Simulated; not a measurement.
Symmetric slabs, relaxed from ideal cuts in 1x1 cells, of elemental solids: surface energy (J/m²) by functional, in the program (plane waves, PAW). All structures are PBE's; the other columns are single points with references at the same level. No spin-orbit coupling, Hubbard U or dispersion. The rows are a random draw from the class, without slabs that broke up, higher cuts of a face and adsorbates that left their site.

```
system                                                    PBE (J/m²)  r2SCAN (J/m²)
--------------------------------------------------------  ----------  -------------
hcp Cd (10-10), ideal cut with outer spacing 0.88 Å             0.31           0.48
fcc Cu (332), ideal cut with outer spacing 0.39 Å               1.44           1.69
hcp Mg (11-20), ideal cut with outer spacing 1.60 Å             0.73           0.82
alpha gallium (010), ideal cut with outer spacing 1.45 Å        0.84              ?
fcc Cu (111), ideal cut with outer spacing 2.10 Å               1.34           1.59
alpha gallium (110), ideal cut with outer spacing 0.74 Å        0.67           0.81
fcc Pb (110), ideal cut with outer spacing 1.78 Å               0.34           0.35
bcc W (310), ideal cut with outer spacing 1.01 Å                3.76           4.08
```

Task: Fit a straight line y = a·x + b by least squares to the 7 complete rows (x: PBE (J/m²); y: r2SCAN (J/m²)).

Result: the means are x̄ = 1.2271 and ȳ = 1.4029; Σ(x − x̄)² = 8.6591 and Σ(x − x̄)(y − ȳ) = 9.2636, so a = 1.070 and b = ȳ − a·x̄ = 0.090. The largest residual is 0.104.

Task: What does the line predict for the withheld row, alpha gallium (010), ideal cut with outer spacing 1.45 Å, and what did the calculation give?

Result: the line gives 0.99; the calculation gave 1.15, a miss of 0.16, larger than any residual of the fitted rows.

The program is a quantum-chemistry and plane-wave code.
